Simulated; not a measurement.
Base system: Cd in the hcp (Mg type) structure (space group P6_3/mmc, No. 194; a = 2.9619 Å, c = 5.7983 Å).

Level of theory: Kohn–Sham DFT with the r2SCAN functional, run with PAW and 500 eV plane waves, scalar-relativistic without spin-orbit coupling.

Base values:

The lattice parameter a is 2.962 Å and the c/a ratio is 1.958.

It is then changed as follows: Re takes the place of Cd on all its sites; the structure is relaxed again.

Tabulated Pauling electronegativity and covalent radius: Cd 1.69, 1.44 Å; Re 1.90, 1.51 Å.

How does this affect the lattice parameter a and c/a ratio?

The lattice parameter a falls by 0.204 Å (2.962 Å → 2.758 Å); the c/a ratio decreases by 0.3394 to 1.618.

Stability against distortions was not tested. The final runs are not spin-polarised. Re keeps the hcp structure (P6_3/mmc) on relaxing, though its cell shortens markedly along c. No dispersion term is included.
